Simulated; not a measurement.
The reference is HfN in the rock salt structure (space group Fm-3m, No. 225; relaxed with 0.1 eV smearing).

```
HfN
1.0
    0.00000     2.27415     2.27415
    2.27415     0.00000     2.27415
    2.27415     2.27415     0.00000
N Hf
1 1
Cartesian
  0.00000   0.00000   0.00000
  2.27415   2.27415   2.27415
```

Cartesian axes are those of the cell as printed.

Computed with DFT with PBE, PAW potentials and a 420 eV plane-wave cutoff, no SOC, earlier PAW set.

Base values:

| Property | Result |
|---|---|
| Shortest interatomic distance | 227.4 pm |

One thing is altered: biaxial strain −1.06 %, plane normal [110], relaxed out of plane (Cartesian); in-plane vectors clamped, the third vector and the atoms free.

Question: How does this affect the energy relative to the base?

Answer: The energy increases by 4.3 meV/atom.

Question: How does this affect the shortest interatomic distance?

Answer: The shortest interatomic distance falls by 2.4 pm (227.4 pm → 225.0 pm).

Question: What happens to the in-plane stress?

Answer: The mean in-plane stress (compression positive) is +5.6 GPa.

Question: How does this affect the ratio −ε⊥/ε∥?

Answer: The ratio −ε⊥/ε∥ amounts to 0.74.

Stability against distortions was not tested. The final runs are not spin-polarised. An odd electron count without spin: HfN.
